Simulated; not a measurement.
System: NiAs-type CoSb. Method: r²SCAN+SOC (PAW).

Settings: plane-wave cutoff 560 eV, 18×18×12 k mesh (along the axes of the cell as run), Fermi–Dirac smearing 0.05 eV, PAW data made under PBE.

Equation-of-state points:

```csv
V (Å³/atom),E − E_lowest (meV/atom),P (GPa)
15.871,12.87,6.49
16.201,3.09,3.05
16.532,0.00,0.00
16.863,2.87,-2.72
17.193,11.03,-5.14
```

Question: Estimate the bulk modulus from the pressures at 16.201 and 16.863 Å³/atom, and compare it with a fit to all energies.

Answer: B = −V dP/dV. Between V = 16.201 and 16.863 Å³/atom, dP/dV = (-2.72 − (3.05))/(16.863 − 16.201) = -8.72 GPa per Å³/atom; at the midpoint 16.532 Å³/atom this gives B ≈ 144 GPa. The third-order Birch–Murnaghan fit gives V0 = 16.532 Å³/atom, B0 = 144 GPa, B′ = 4.8, which lies within 1 % of that estimate.

Shape and atoms are relaxed at each volume.

Note: the bulk modulus comes from volumes at which shape and atoms were relaxed.

Computed values are for the static lattice.
